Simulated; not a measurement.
BP under load (space group R3m), r2SCAN with spin-orbit coupling, rigid bands. Condition of this run: uniaxial stress along [111] of 12 GPa (compression positive) (the target of the relaxation). Band gap 1.10 eV, N_c = 5.92e19 cm⁻³ and N_v = 5.68e18 cm⁻³ at 300 K, direction-averaged conductivity masses of 0.342 mₑ (electrons) and 0.313 mₑ (holes). Take k_BT = 0.02585 eV.

Problem. Find the intrinsic carrier density and the intrinsic Fermi level.

Solution. n_i = √(N_c N_v) exp(−E_g/2k_BT) = 1.83e19 × exp(−21.27) = 1.1e10 cm⁻³. The level lies (k_BT/2) ln(N_v/N_c) = -30 meV from mid-gap (positive towards the conduction band). Each 0.1 eV added to the gap lowers n_i by a factor of 6.9.

Problem. What thermal injection velocity √(2k_BT/πm) limits a ballistic channel?

Solution. 9.20e6 cm/s for electrons and 9.62e6 cm/s for holes, a ratio of √(m_h/m_e) = 0.957, for dilute carriers and the averaged masses. The stress makes both masses strongly anisotropic: along [111] electrons are heavier and holes lighter than across it, so a real channel's velocities depend on its direction.

Problem. A film of it is 8 nm thick. Estimate the confinement energies in an infinite well.

Solution. ħ²π²/(2m t²) = 0.376 eV·nm²/(m/mₑ × t²) gives 17.2 meV for electrons and 18.8 meV for holes, so the gap would widen to about 1.14 eV. Finite barriers and nonparabolic bands lower this, and with several valleys or bands the heaviest mass along the normal sets the lowest level, not this average.

Rigid bands with the computed gap, which r2SCAN tends to put too low, so that n_i comes out too high; masses take one relaxation time for all states. Geometry: cell and atoms relaxed with PBEsol.
